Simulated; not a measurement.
GaSe on GaSe (facing atoms over hollows or bridges), space group P-3m1.

The geometry comes from a PBE+D3(BJ) relaxation.

```
CELL_PARAMETERS angstrom
      3.77091     0.00000     0.00000
     -1.88546     3.26571     0.00000
      0.00000     0.00000    30.70000
ATOMIC_POSITIONS crystal
  Se 0.66667 0.33333 0.29161
  Ga 0.33333 0.66667 0.33005
  Ga 0.33333 0.66667 0.40972
  Se 0.66667 0.33333 0.44809
  Se 0.33333 0.66667 0.55191
  Ga 0.66667 0.33333 0.59028
  Ga 0.66667 0.33333 0.66995
  Se 0.33333 0.66667 0.70839
```

All values below come from HSE06 (plane waves to 420 eV, PAW). Spin–orbit coupling is left out. Its k-point mesh 9×9×1, Fermi–Dirac width 0.01 eV. HSE06 ran on meshes of its own (9×9×1); its edges and gaps are taken over the mesh and over extra points off it, mostly where PBE has its edges. A dipole correction is on.

### Question
List the levels next to the gap at (0.000, 0.111, 0.000) of this cell's own (folded) zone, from the top of the valence band (the table ends after a fixed count of bands, which can cut a degenerate set).

### Answer
```
band  E − E_v (eV)
----  ------------
v4          -1.082
v3          -1.014
v2          -0.616
v1           0.000
c1           3.190
c2           3.524
c3           4.070
c4           4.177
```
